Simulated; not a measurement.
F on the 1x1 (0001) surface of hcp Co, ferromagnetic, one in a 1x1 cell, started at the site 'hollow Co-Co-Co over Co at depth 2.0 Å'

These are PBE (plane waves to 420 eV, PAW) values and carry that method's errors.

Set-up: 5 atoms, 6.0 Å thick at the start under the adsorbate (thin: gaps and levels are the slab's own); mesh 14x14x1; 0.1 eV smearing; dipole correction on; 2 atoms held, the rest relaxed; start symmetry kept, larger cells not searched; spin-polarised, no spin-orbit, no U, no dispersion correction. At the end it is bonded to 3 Co. In PBE it is, or lies within 0.03 eV of, the lowest of the starts that converged.

| Property | Result |
|---|---|
| adsorption energy against ½ F2(g) | -2.56 eV |
| work function of the top face | 7.30 eV |
| change of the work function | 2.33 eV |
| change of the step from the bottom to the top vacuum level, against the clean slab | 2.35 eV |
| energy released by relaxation | 0.28 eV |
| height of the binding atom over the mean of the host atoms within 0.3 Å of the top one | 1.376 Å |
| magnetic moment of the cell | 7.39 μB |
| distance from the binding atom to the nearest Co of each of the top three layers, from the top down | Co at 1.99 Å, Co at 3.38 Å, Co at 5.63 Å |
| largest move of a host atom | 0.05 Å |
| cost | very roughly 3 core-minutes |

A negative adsorption energy means that the adsorbate is more stable on the surface than in its reference.
